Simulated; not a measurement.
Model glasses of amorphous TiO2, 61 to 65 atoms (Ti20O40 before any change). Each row is one cell at a composition chosen by hand, melted whole on the CHGNet potential with the anions pushed apart under 1.9 Å, quenched within some picoseconds, far faster than a real film, and relaxed with PBE, scalar-relativistic without spin-orbit coupling (plane waves to 420 eV, PAW). Each is the lower in DFT energy of 2 quenches. Cycles of charging and discharging were tried on the cells ahead of these points, and a cell that came back lower was taken. The column on the box says what of it was relaxed with the atoms; held means as the quench left it. Cells that kept moments or hold spare charge are left out, and those that charging annealed. So are some cells far out in the fitted variable, yet of the rows kept Ti20O39Cl2 still lies well apart from the rest and largely sets the slope.

From the neutral cell one electron is taken away, or one added, and the atoms relax (PBE, the zone centre alone, moment held at 1 μB, uniform background; no image-charge correction, which leaves W too low where the charge is localised). W = E(+1) + E(−1) − 2 E(0) is the cost of moving an electron from one such cell to another; the spacing parts the highest filled and lowest empty level of the neutral cell, which ran without spin polarisation.

Formal charges balance in every cell (each cation at its usual highest valence, Cu and Ag at +1, Sb at +3, H at +1, O at −2, N at −3, F and Cl at −1). R− and R+ are the energies that the atoms' relaxation gave back after the electron was added or removed.

```csv
cell,change,box,spacing (eV),R− (eV),R+ (eV),spacing − R− − R+ (eV),W (eV)
Ti20O39Cl2,"+2 Cl, −1 O",shape,2.25,0.21,0.18,1.86,2.11
Ti20O42Ge,"+1 Ge, +2 O",shape,2.47,0.09,0.36,2.02,withheld
Ti20O43In2,"+2 In, +3 O",volume and shape,2.72,0.10,0.37,2.25,2.37
Ti20O41Mg,"+1 Mg, +1 O",shape,2.72,0.09,0.35,2.28,2.37
Ti20O41Li2,"+2 Li, +1 O",shape,2.69,0.11,0.17,2.41,2.57
Ti20O41Be,"+1 Be, +1 O",shape,2.73,0.10,0.14,2.49,2.58
Ti20O41Na2,"+2 Na, +1 O",shape,2.82,0.04,0.23,2.55,2.63
```

Q: Fit a straight line of the last column on the one before it through the 6 full rows, and predict the withheld value for Ti20O42Ge.

A: Means: x = 2.307, y = 2.438. Slope = Σ(Δx Δy) / Σ(Δx²) = 0.2386 / 0.3069 = 0.777; intercept = 2.438 − (0.777) × 2.307 = 0.645 eV; r.m.s. residual 0.031 eV. Prediction: 0.645 + (0.777) × 2.02 = 2.21 eV. The run gave 2.18 eV, a miss of 0.03 eV, within the residual.

Q: What would a slope of 1 with no intercept mean?

A: That adding and removing an electron at fixed atoms costs just the level spacing, as it does for levels spread over a large cell, so that W follows by bookkeeping. The fit has 0.777 and 0.645 eV; a departure holds the carrier's repulsion on its site, which raises W, and the uncorrected background, which lowers it.
